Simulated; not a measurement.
A run: Mg2Sn with a change (biaxial strain −4.93 %, plane normal [001], relaxed out of plane); PBEsol, PAW, 420 eV (no SOC), earlier PAW set.

Input:

Input:
```yaml
crystal:
  lattice:
    - [4.5354632822, 0, 0]
    - [0, 4.5354632822, 0]
    - [2.2677316411, -2.2677316411, 3.4565170862]
  atoms:
    - { symbol: Sn, position: [0, 0, 0] }
    - { symbol: Mg, position: [0.75, 0.75, 0.5] }
    - { symbol: Mg, position: [0.25, 0.25, 0.5] }
basis: { ecutwfc: 420, ecutrho_ratio: 4, xc_grid: 2, fft_grid_basis: typed }
kpoints: { mp_grid: { grid: [15, 15, 15] } }
hamiltonian:
  xc: pbesol
  dispersion: none
  pseudopotentials: { paw: { folder: ./paw }, kind: paw }
scf: { occupations: { method: fermi_dirac, width: 0.1 } }
relax: { f_tol: 0.005, max_steps: 50, cell: { stress_tol: 0.01, fix: [a, b, gamma] } }
output: { forces: true, stress: true }
checkpoint: { write: state.ck, write_every: 1000 }
```

Output (explanatory and most iteration lines left out):

```
Relaxation: its limit of steps is 50 (relax.max_steps)
Pseudopotential: Sn, paw, valence charge 14
Pseudopotential: Mg, paw, valence charge 10
Crystal: 3 atoms, lattice volume = 71.102 Å³
Basis set: ecut = 420 eV, 1395 PW (Γ), exchange–correlation on 64×64×64 points (8 copies of the dense FFT grid, shifted against one another)
Bands: 21, of which v1, the nominal top of the filled ones, is band 17 counted from 1 (16 counted from 0)
Symmetry: 16 space group operations
Space group: I4/mmm (ITA 139), of the structure as read, at distance tolerance 4.1e-5 Å
k-points: 288 of 3375
Functional: x = pbesol(κ = 0.804, μ = 0.12345679012345678), c = pbesol(β = 0.046)
SCF iter   1: F=—  HF=-9774.583525 eV  |F-HF|=—  |Δ(HF+E_count)|=         —  Δρ=3.04e-2  dr2=5.45e-1  ethr=3.10e-3  ⟨swp⟩=6.0  Hψ=30366  notcnv=0
SCF iter   2: F=—  HF=-9774.477495 eV  |F-HF|=—  |Δ(HF+E_count)|=   1.06e-1  Δρ=1.66e-2  dr2=1.77e-1  ethr=1.60e-3  ⟨swp⟩=2.0  Hψ=12093  notcnv=0
SCF 1 converged in 8 iterations: F = -9774.468488 eV  dr2 = 7.39e-8
relax step   1: F+E_penalty+E_count = -9774.46848804 eV  Δ(F+E_penalty+E_count) = +0.000e0 eV  max|allowed force component| = 5.782e-18 eV/Å  Δτ_max = 0.0000 Å  P = +3.948 GPa  Ω = 71.102 Å³  fix = [a, b, gamma]  reactions: a +5.383, b +5.383 GPa  (8 SCF iters, dr2 threshold 1.00e-7 eV, accepted)
[... steps on the carried basis left out ...]
relax step   3: F+E_penalty+E_count = -9774.47125608 eV  Δ(F+E_penalty+E_count) = -7.088e-5 eV  max|allowed force component| = 6.574e-32 eV/Å  Δτ_max = 0.0000 Å  P = +3.280 GPa  Ω = 71.948 Å³  energy of the carried Pulay correction = -4.047e-5 eV  fix = [a, b, gamma]  reactions: a +4.922, b +4.922 GPa  (4 SCF iters, dr2 threshold 6.43e-8 eV, accepted)
Crystal: 3 atoms, lattice volume = 71.948 Å³
SCF iter   1: F=—  HF=-9774.471225 eV  |F-HF|=—  |Δ(HF+E_count)|=         —  Δρ=2.06e-4  dr2=7.24e-7  ethr=2.04e-7  ⟨swp⟩=3.4  Hψ=45446  notcnv=0
SCF iter   2: F=—  HF=-9774.471280 eV  |F-HF|=—  |Δ(HF+E_count)|=   5.55e-5  Δρ=1.04e-4  dr2=1.85e-7  ethr=2.13e-9  ⟨swp⟩=2.0  Hψ=7167  notcnv=0
SCF 4 converged in 8 iterations: F = -9774.471296 eV  dr2 = 3.46e-13
SCF converged after 8 iterations
Free energy (F): -9774.471296 eV
Internal energy: -9774.457908 eV  (E = F + TS)
E sigma→0 (E₀):  -9774.464602 eV
Entropy (-TS):   -0.013389 eV (-4.463 meV/atom)
Fermi energy:    7.623460 eV
--- Forces (eV/Å), atoms counted from 1 ---
  atom   1  Sn     0.00000000     0.00000000     0.00000000
  atom   2  Mg     0.00000000     0.00000000     0.00000000
  atom   3  Mg     0.00000000     0.00000000     0.00000000
--- Stress (GPa, compression-positive) ---
        4.921705       0.000000       0.000000
        0.000000       4.921705       0.000000
        0.000000       0.000000      -0.004202
  P = ⅓ Tr σ = 3.2797 GPa (32.797 kbar)
--- Relaxed structure (3 steps of the walk, 3 accepted, 1 SCFs on fresh bases) ---
  cell:  # Å, volume = 71.9483 Å³
    - [4.5354632822, 0.0, 0.0]
    - [0.0, 4.5354632822, 0.0]
    - [2.2677316411, -2.2677316411, 3.4976579795854428]
  atoms:
    - { symbol: Sn, position: [-2.653987344500528e-36, 0.0, 0.0] }
    - { symbol: Mg, position: [0.75, 0.75, 0.5] }
    - { symbol: Mg, position: [0.25, 0.25, 0.5] }
```

Stability against distortions was not tested. The cell was made from Mg$_{2}$Sn (space group Fm-3m, No. 225) by this change: biaxial strain −4.93 %, plane normal [001], relaxed out of plane.
